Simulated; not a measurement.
How far PBE and r2SCAN part for ZrN, 4 layers

Consider ZrN in the rock salt structure (space group Fm-3m, No. 225; a = 4.595 Å). Axes: x, y, z lie along the cube axes.

(Cell as relaxed with PBE.)

Levels (PAW, earlier PAW set): PBE (420 eV, no SOC); r2SCAN (500 eV, without spin-orbit coupling).

Each level relaxes its own structure.

```
base                        PBE      r2SCAN
-------------------  ----------  ----------
volume per atom        12.13 Å³    12.06 Å³
lattice parameter a  8.684 bohr  8.667 bohr
band gap                   zero        zero
```

Perturbation: a free-standing slab of 4 layers (8 atoms, 2 a layer) is cut normal to the z axis, with 15 Å of vacuum and the in-plane cell held at bulk.

| quantity | PBE | r2SCAN |
|---|---|---|
| excess energy per area of both faces (slab less bulk energy over the cell's area: twice a surface energy) (uncertain by up to 0.1 J/m²) | 2.8 J/m² | … |
| shortest interatomic distance | 4.049 bohr | … |
| band gap | zero | … |

Q: Predict the r2SCAN column.

A: 
- excess energy per area of both faces (slab less bulk energy over the cell's area: twice a surface energy) (uncertain by up to 0.1 J/m²), r2SCAN: 3.2 J/m²
- shortest interatomic distance, r2SCAN: 4.031 bohr
- band gap, r2SCAN: zero

PBE's excess energy per area of both faces lies 0.4 J/m² below r2SCAN's; PBE's shortest interatomic distance lies 0.018 bohr above r2SCAN's (0.4 %); the two agree on the band gap. Neither level is exact; r2SCAN is the comparison here, not a measurement.

The excess energy carries the mismatch between the slab's and the bulk's meshes. No phonon test of stability was made. All final runs are without spin polarisation. An odd electron count without spin: ZrN.
